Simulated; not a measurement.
**Response to strain in C**

Start from C in the diamond structure (space group Fd-3m, No. 227; a = 3.5538 Å). Axes: x, y, z lie along the cube axes.

Strains are applied to the cell and any free atomic positions relax; under biaxial strain the out-of-plane vector relaxes too.

All numbers come from PBEsol, no spin-orbit coupling.

Notes on the quantities. pressure: mean of the normal stresses, compression positive.

| change | pressure | band gap | gap character | smallest direct gap |
|---|---|---|---|---|
| base | 0.00 GPa | 4.03 eV | – | 5.57 eV |
| biaxial strain −2.08 %, plane normal [111], relaxed out of plane | 19.42 GPa | 4.05 eV | indirect, Γ → F–Γ (25 % along) | 5.16 eV |
| biaxial strain −1.67 %, plane normal [111], relaxed out of plane | 15.31 GPa | 4.05 eV | indirect, Γ → F–Γ (25 % along) | 5.25 eV |
| biaxial strain −0.83 %, plane normal [111], relaxed out of plane | 7.33 GPa | 4.05 eV | indirect, Γ → k = (0, 3/8, -3/8) in the run's primitive reciprocal basis | 5.42 eV |
| biaxial strain −0.42 %, plane normal [111], relaxed out of plane | 3.64 GPa | 4.04 eV | indirect, Γ → F–Γ (25 % along) | 5.49 eV |
| biaxial strain +0.42 %, plane normal [111], relaxed out of plane | -3.50 GPa | 4.01 eV | indirect, Γ → F–Γ (25 % along) | 5.50 eV |
| biaxial strain +0.83 %, plane normal [111], relaxed out of plane | -6.79 GPa | 3.98 eV | indirect, Γ → F–Γ (25 % along) | 5.43 eV |
| biaxial strain +1.25 %, plane normal [111], relaxed out of plane | -10.03 GPa | 3.95 eV | indirect, Γ → F–Γ (25 % along) | 5.36 eV |
| biaxial strain +2.08 %, plane normal [111], relaxed out of plane | -16.07 GPa | 3.90 eV | indirect, Γ → F–Γ (26 % along) | 5.23 eV |
| biaxial strain +2.50 %, plane normal [111], relaxed out of plane | -18.94 GPa | 3.88 eV | indirect, Γ → k = (0, 3/8, -3/8) in the run's primitive reciprocal basis | 5.17 eV |

Semilocal Kohn–Sham gaps tend to fall short of experiment. No phonon test of stability was made. Labels are those of the standard path for the cell's own space group.
